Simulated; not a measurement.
CaAlHO2 (model structure, started from the SrVO2H type, P4/mmm, No. 123, 5 atoms in the cell) was calculated with dielectric-dependent PBEsol hybrid (PAW).

Run with plane-wave cutoff 460 eV, 6×6×6 k mesh, Fermi–Dirac smearing 0.01 eV, exact-exchange fraction 0.243 as found, scalar-relativistic PAW data made under PBE.

Cell (relaxed with PBEsol):

```cif
data_HAlCaO2
_chemical_formula_sum 'Ca1 Al1 O2 H1'
_space_group_name_H-M_alt 'P 1'
_space_group_IT_number 1
_cell_length_a 3.72805
_cell_length_b 3.72805
_cell_length_c 3.44832
_cell_angle_alpha 90.000
_cell_angle_beta 90.000
_cell_angle_gamma 90.000
loop_
_space_group_symop_operation_xyz
  'x, y, z'
loop_
_atom_site_label
_atom_site_type_symbol
_atom_site_fract_x
_atom_site_fract_y
_atom_site_fract_z
_atom_site_occupancy
Ca1 Ca 0.50000 0.50000 0.50000 1
Al1 Al 0.00000 0.00000 0.00000 1
O1 O 0.50000 0.00000 0.00000 1
O2 O 0.00000 0.50000 0.00000 1
H1 H 0.00000 0.00000 0.50000 1
```

Question: Give the computed band gap, smallest direct gap on the k points sampled and Γ–Γ gap.

Answer: 
- band gap: 5.80 eV (on the SCF k mesh) (indirect)
- smallest direct gap on the k points sampled: 6.56 eV
- Γ–Γ gap: 8.26 eV

Note: the relaxation could raise the start's symmetry but not lower it, so the cell can be a saddle point; cell and atoms aren't relaxed at this level (pressure -3.1 GPa).

The computed numbers hold no vibrational or temperature effects.

Computing time: very roughly 2.3 core-minutes.

A model structure was made by putting elements into a prototype or built by hand; it is no filed structure, need not be a known phase, and can be a saddle point held by its symmetry.

The program is an electronic-structure code.
